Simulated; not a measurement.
A user runs the unnamed code on Ca2CuO3 (Immm, 6 atoms in the cell) and asks whether the run is sound. The aim is a self-consistent single point with DFT, PBEsol, plane waves, PAW files made with PBE.

Cell that was meant: a = 9.4035 Å, b = 9.4035 Å, c = 9.4035 Å, α = 159.60°, β = 159.12°, γ = 29.36°.

Part of the input:

Unnamed-code input:
```yaml
    - { symbol: O, position: [0.000000, 0.000000, 0.000000] }
    - { symbol: O, position: [0.811020, 0.311020, 0.500000] }
    - { symbol: O, position: [0.188980, 0.688980, 0.500000] }
basis:
  ecutwfc: 12.5 Ry
kpoints:
  mp_grid: { grid: [7, 7, 7] }
hamiltonian:
```

Output, abridged:

```
   [... lines left out ...]
PAW frozen core: O, regenerated for the run's functional, and the local potential with it
Initial density: superposition of atomic densities (chi_scale 0.1, normalization cell, long waves kept (reshape's long-wave potential 0.60 eV rms))
Starting moments: Σ|m| = 1 μB on 1 of 6 sites
Initial wavefunctions: pseudopotential atomic-orbital guess
Eigensolver: davidson
Functional: x = pbesol(κ = 0.804, μ = 0.12345679012345678), c = pbesol(β = 0.046)
SCF iter   1: F=—  HF=-11818.024814 eV  |F-HF|=—  |Δ(HF+E_count)|=         —  Δρ=2.32e-1 (↑2.32e-1 ↓1.99e-1)  dr2=2.51e2  dr2_m=3.64e-1  M=0.497 μB ∫|m|=0.814 μB  β_m=0.30  ethr=3.10e-3  ⟨swp⟩=9.0  Hψ=22038  notcnv=0
all-band conjugate gradients solve this SCF's bands
preconditioner: auto → Kerker (q_TF=auto, 2.471 Å⁻¹)
   [... lines left out ...]
SCF iter  33: F=-11793.959655 eV  HF=-11793.959655 eV  |F-HF|=1.31e-7  |Δ(HF+E_count)|=   3.28e-7  Δρ=6.88e-6 (↑6.88e-6 ↓2.58e-6)  dr2=1.51e-7  dr2_m=1.53e-8  M=0.710 μB ∫|m|=0.784 μB  β_m=0.85  ethr=2.46e-9  ⟨swp⟩=2.0  Hψ=6115  notcnv=0  defer=190
SCF iter  34: F=-11793.959655 eV  HF=-11793.959655 eV  |F-HF|=1.10e-8  |Δ(HF+E_count)|=   2.07e-8  Δρ=1.51e-6 (↑9.55e-7 ↓1.51e-6)  dr2=1.38e-8  dr2_m=7.43e-10  M=0.711 μB ∫|m|=0.784 μB  ethr=1.75e-10  ⟨swp⟩=10.5  Hψ=16843  notcnv=0
SCF 1 converged in 34 iterations: F = -11793.959655 eV  dr2 = 1.38e-8
Magnetization: 0.7109 μB (28.8554 up, 28.1446 down)
Absolute magnetization: 0.7822 μB (∫|ρ↑−ρ↓|, with the PAW one-centre terms)
Spin contamination: 0.0260 ħ² per cell (⟨S²⟩ above its minimum at these occupations)
Per-site moments (μB) at R_I (Å): [(0.000235446202798224, 0.9668290065720005), (0.0002354462027983033, 0.9668290065719998), (0.165892615301756, 0.702905775), (0.33811011490987897, 0.702905775), (0.046859917896021355, 0.9668290065720005), [...]
Free energy (F): -11793.959655 eV
Internal energy: -11793.897865 eV  (E = F + TS)
   [... lines left out ...]
Fermi energy:    4.802310 eV
   [... lines left out ...]
  atom   6  O     -0.00000000    -0.00000000     0.97379292
--- Stress (GPa, compression-positive) ---
      -11.399951      -0.000000       0.000000
       -0.000000      -1.241184      -0.000000
        0.000000      -0.000000      -3.619367
  P = ⅓ Tr σ = -5.4202 GPa (-54.202 kbar)
  The stress holds the Pulay correction. Without it, at fixed plane waves, as pw.x and ABINIT print it: P = -355.9340 GPa
```

Problem. Is anything amiss in this input, and did it matter?

Solution. The run is not sound. The fault is a basis or grid far too coarse for these potentials. The error of an incomplete plane-wave basis or grid does not cancel at such settings. To fix it, restore the cutoff that the potentials need and check convergence. The run converged in 34 iterations without an error; against the sound input the free energy rises by 11.4 eV/atom, the pressure goes from -4.37 to -5.42 GPa, the largest force goes from 0.275 to 1.024 eV/Å and the size of the net moment goes from 0.05 to 0.12 μB/atom. At a fixed set of plane waves, without the program's Pulay estimate, the pressure is -355.93 GPa against -4.59 GPa.

An input that runs soundly differs in these lines (not the only fix; some lines may just follow from the change or write a value another way):
```diff
-basis:
-  ecutwfc: 12.5 Ry
```

With that input, the run converged in 30 iterations: free energy E − TS (on the zero of these files) -11862.4399 eV; Fermi level (on the code's own zero) 4.82 eV; pressure -4.37 GPa; largest force (vector length) 0.275 eV/Å; size of the cell's spin moment 0.33 μB (DFT, PBEsol, plane waves, PAW files made with PBE).

On the sound input: the starting cell comes from a database of computed structures (which also holds hypothetical and non-ambient phases and stackings), without a prior relaxation at this level. Its lattice was rescaled by a random factor within 2.5 % of one. The cell holds one Cu atom, so only ferromagnetic order was possible, and the run ended as a weakly magnetic metal. This cell is a hypothetical structure, not the known phase of Ca2CuO3: Cu has only two close O neighbours here, in a straight Cu–O chain, where the known phase has four in a square. The known phase is an antiferromagnetic insulator, so this run says little about it. With a pressure of about -4 GPa the cell is away from its equilibrium volume at this level. The unnamed code's pressure includes its estimate of the finite-basis (Pulay) stress.
